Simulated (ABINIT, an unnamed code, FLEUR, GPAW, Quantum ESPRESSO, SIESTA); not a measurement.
## Na2S (P1, 3 atoms in the cell) computed with different codes at matched settings

Self-consistent single point, at a second geometry (atoms moved at random). First geometry:

```
CELL_PARAMETERS angstrom
      0.00000     3.33213     3.33213
      3.33213     0.00000     3.33213
      3.33213     3.33213     0.00000
ATOMIC_POSITIONS crystal
  Na 0.25000 0.25000 0.25000
  Na 0.75000 0.75000 0.75000
  S  0.00000 0.00000 0.00000
```

Second geometry:
```xyz
3
Lattice="0.0000 3.3321 3.3321 3.3321 0.0000 3.3321 3.3321 3.3321 0.0000" Properties=species:S:1:pos:R:3 pbc="T T T"
Na     1.6364     1.6721     1.6753
Na     5.0256     4.9851     4.9867
S      0.0022     0.0070     0.0023
```

Shared settings, as the unnamed code writes them: kpoints.mp_grid.grid = 6 6 6; scf.occupations.method = fermi_dirac; scf.occupations.width = 0.02 eV. Potentials and cutoffs stand in the table.

| code | model | ΔF from the first geometry (meV/atom) | pressure (GPa) | largest force (eV/Å) | gap on the mesh (eV) | cutoff |
|---|---|---|---|---|---|---|
| FLEUR | PBE, all-electron FLAPW (FLEUR), scalar-relativistic valence | 0.9 | – | – | 2.316 | Kmax 4 1/bohr |
| GPAW | PBE, GPAW PAW datasets PBE (gpaw-data 1.0.1) | 0.9 | -1.13 | 0.085 | 2.296 | 800 eV |
| SIESTA | GGA PBE, numerical atomic orbitals DZP, PseudoDojo PBE standard norm-conserving potentials (rewritten from UPF to PSML) | 1.9 | -1.85 | 0.118 | 2.276 | grid 400 Ry |
| Quantum ESPRESSO | PBE, GBRV 1.5 ultrasoft (PBE) pseudopotentials | 0.9 | -1.01 | 0.086 | 2.287 | 40 Ry |
| unnamed code | PBE, default PAW files | 0.9 | -1.11 | 0.085 | 2.289 | default |
| ABINIT | PBE, norm-conserving pseudopotentials (PseudoDojo nc-sr-05 PBE standard) | 0.9 | -1.08 | 0.082 | 2.286 | 44 Ha |

Size of the force on each atom (eV/Å): Sizes of forces hide their directions.

```json
[
 {"code": "GPAW", "Na1": "0.080", "Na2": "0.085", "S3": "0.025"},
 {"code": "SIESTA", "Na1": "0.116", "Na2": "0.118", "S3": "0.029"},
 {"code": "Quantum ESPRESSO", "Na1": "0.081", "Na2": "0.086", "S3": "0.027"},
 {"code": "unnamed code", "Na1": "0.080", "Na2": "0.085", "S3": "0.027"},
 {"code": "ABINIT", "Na1": "0.075", "Na2": "0.082", "S3": "0.027"}
]
```

A dash marks a value that a program does not give, or that is left out as unsure.

Gaps are read on the mesh.

The spread over the programs that give each value: ΔF from the first geometry within 1.0 meV/atom; pressure within 0.84 GPa; largest force within 0.036 eV/Å; gap on the mesh within 0.040 eV.

SIESTA uses small atom-centred bases, whose incompleteness enters pressures, forces and empty levels differently from a plane-wave cutoff. FLEUR treats all electrons, but the usual bases taken here (sphere radii, linearisation, local orbitals, empty states) were not tested for convergence, so the values are no reference for the others. The unnamed code's pressure is given at a fixed set of plane waves, as the other plane-wave codes print theirs.

The starting cell has typed, rounded lattice constants, without a prior relaxation at this level. Its lattice was rescaled by a random factor within 2.5 % of one. For this run, on top of that: atoms moved at random.

Left out of this page: CP2K (unsound by tests on forces, stress, charge or solver warnings).

Keys are those of the unnamed code.
